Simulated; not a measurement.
Troubleshooting the program: a failed run on MnSnI3 (Pm-3m, 5 atoms in the cell). The aim is a self-consistent single point with DFT, PBEsol, plane waves, default PAW files made with PBE.

Cell that was meant: a = 6.1901 Å, b = 6.1901 Å, c = 6.1901 Å, α = 90.00°, β = 90.00°, γ = 90.00°.

Part of the input:

Input:
```yaml
  spin_polarized: true
scf:
  occupations: { method: gaussian, width: 0.01 Ry }
  max_iter: 40
  convergence: { dr2_threshold: 1.0e-22 eV }
output:
  forces: true
  eigenvalues: true
```

Output, abridged:

```
SCF iter   1: F=—  HF=-32114.786345 eV  |F-HF|=—  |Δ(HF+E_count)|=         —  Δρ=4.91e-2 (↑4.91e-2 ↓4.34e-2)  dr2=3.11e1  dr2_m=6.49e-2  M=4.418 μB ∫|m|=4.461 μB  β_m=0.30  ethr=3.10e-3  ⟨swp⟩=8.7  Hψ=4259  notcnv=0  defer=11
Mixer restart at iter 1: flushing history
all-band conjugate gradients solve this SCF's bands
preconditioner: auto → Kerker (q_TF=auto, 2.276 Å⁻¹)
   [... lines left out ...]
SCF iter  39: F=-32113.599756 eV  HF=-32113.599756 eV  |F-HF|=1.46e-11  |Δ(HF+E_count)|=  7.28e-12  Δρ=9.19e-10 (↑1.09e-10 ↓9.19e-10)  dr2=2.17e-15  dr2_m=4.80e-16  M=5.957 μB ∫|m|=5.957 μB  β_m=0.03  ethr=1.00e-12  ⟨swp⟩=1.0  Hψ=2120  notcnv=0
SCF iter  40: F=-32113.599756 eV  HF=-32113.599756 eV  |F-HF|=7.28e-12  |Δ(HF+E_count)|=    0.00e0  Δρ=7.21e-10 (↑2.18e-10 ↓7.21e-10)  dr2=8.74e-16  dr2_m=3.63e-16  M=5.957 μB ∫|m|=5.957 μB  β_m=0.05  ethr=1.00e-12  ⟨swp⟩=1.0  Hψ=2194  notcnv=0
Error: did not converge after 40 iterations: dr2 = 8.74e-16 (threshold 1.00e-22), under the density mixer `msr1`, which `scf.mixing.algorithm: auto` chose by the deck's other keys (a typed `msr1` with `scf.mixing.negative_modes: turned` turns such directions too, except where a hybrid's exchange operator stays frozen); raise `scf.max_iter`, which need not help a stalled SCF, or adjust the mixing (`scf.mixing`) or, under a smearing, its width (`scf.occupations.width`, in either direction: another width is another result); this SCF holds its density and magnetisation to the symmetry operations that it keeps, and cannot end on a state that breaks one of them: if the state sought [...]
```

**Question.** Diagnose the run.

**Answer.** The fault is a threshold far tighter than needed, beside a limit on iterations. Each further decade of the residual costs iterations, and near the noise of double precision and of the grids the loop may never get there. To fix it, use a threshold that the task needs. The run ended unconverged after 40 iterations.

An input that runs soundly differs in these lines (not the only fix; some lines may just follow from the change or write a value another way):
```diff
-  max_iter: 40
-  convergence: { dr2_threshold: 1.0e-22 eV }
```

With that input, the run converged in 13 iterations: free energy E − TS (on the zero of these files) -32113.5998 eV; pressure -1.53 GPa; size of the cell's spin moment 5.96 μB (DFT, PBEsol, plane waves, default PAW files made with PBE).

On the sound input: the starting cell comes from a database of published, mostly measured structures (it also holds non-ambient and calculated ones), without a prior relaxation at this level. It puts Mn on the large A site of a tin iodide perovskite, where a big cation such as caesium or methylammonium normally sits, so take it as a hypothetical cell and not as a known phase of MnSnI3. Its lattice was rescaled by a random factor within 2.5 % of one. With one magnetic atom in the cell only a parallel order is possible. The program's pressure includes its estimate of the finite-basis (Pulay) stress.
